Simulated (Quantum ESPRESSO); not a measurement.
Convergence series on TaNi3 (Pmmn, 8 atoms in the cell)

```yaml
crystal:
  lattice:
    - [4.20695, 0.00000, 0.00000]
    - [0.00000, 5.06736, 0.00000]
    - [0.00000, 0.00000, 4.50834]
  atoms:
    - { symbol: Ta, position: [0.00000, 0.00000, 0.34972] }
    - { symbol: Ta, position: [0.50000, 0.50000, 0.65028] }
    - { symbol: Ni, position: [0.50000, 0.00000, 0.68154] }
    - { symbol: Ni, position: [0.00000, 0.50000, 0.31846] }
    - { symbol: Ni, position: [0.00000, 0.24935, 0.84213] }
    - { symbol: Ni, position: [0.00000, 0.75065, 0.84213] }
    - { symbol: Ni, position: [0.50000, 0.25065, 0.15787] }
    - { symbol: Ni, position: [0.50000, 0.74935, 0.15787] }
```

Computed with PBEsol, PSlibrary PAW (PBE) pseudopotentials (plane waves; Quantum ESPRESSO 7.5).

The starting cell comes from a database of computed structures (which also holds hypothetical and non-ambient phases and stackings), without a prior relaxation at this level. Spin polarisation is off. In the base run, with a pressure of about -4 GPa the cell is away from its equilibrium volume at this level. The base run has the 4 4 4 mesh, which is coarse for a metal (it stands for a supercell whose shortest vector is 17 Å).

Held fixed: ecutwfc = 50 Ry; ecutrho = 300 Ry; occupations = smearing; smearing = gauss; degauss = 0.0073499 Ry; input_dft = pbesol; potentials = {Ta: Ta.pbe-spn-kjpaw_psl.1.0.0.UPF, Ni: Ni.pbe-n-kjpaw_psl.1.0.0.UPF}; conv_thr = 1e-11 Ry; mixing_beta = 0.3.

ΔF is the free energy per atom less that of the last row (automatic 9 7 8 0 0 0).

The series runs over K_POINTS = automatic 1 1 1 0 0 0; automatic 2 1 2 0 0 0; automatic 2 2 2 0 0 0; automatic 3 2 2 0 0 0; automatic 3 3 3 0 0 0; automatic 4 3 4 0 0 0; automatic 4 4 4 0 0 0; automatic 5 4 4 0 0 0; automatic 5 5 5 0 0 0; automatic 6 5 6 0 0 0; automatic 8 6 7 0 0 0; automatic 9 7 8 0 0 0.

**Question.** From which setting on does the pressure stay within 0.2 GPa of the last one?

**Answer.** From K_POINTS = automatic 3 3 3 0 0 0 on; the one before it is off by 0.31 GPa. The value it settles on is -3.8 GPa at this level of theory and with the other settings as held.

```tsv
K_POINTS	ΔF (meV/atom)	pressure (GPa)	largest force (eV/Å)	k-points	plane waves
automatic 1 1 1 0 0 0	124.5	-6.79	0.882	1	3827
automatic 2 1 2 0 0 0	257.9	-2.35	0.557	4	3914
automatic 2 2 2 0 0 0	33.2	-3.08	0.278	8	3914
automatic 3 2 2 0 0 0	14.0	-3.49	0.123	8	3900
automatic 3 3 3 0 0 0	-2.7	-3.90	0.128	8	3900
automatic 4 3 4 0 0 0	-1.44	-3.85	0.106	18	3914
automatic 4 4 4 0 0 0	-3.1	-3.88	0.100	27	3914
automatic 5 4 4 0 0 0	-2.2	-3.84	0.055	27	3904
automatic 5 5 5 0 0 0	-0.12	-3.78	0.071	27	3904
automatic 6 5 6 0 0 0	-1.12	-3.82	0.069	48	3914
automatic 8 6 7 0 0 0	-0.49	-3.81	0.062	80	3914
automatic 9 7 8 0 0 0	0.00	-3.80	0.066	100	3908
```
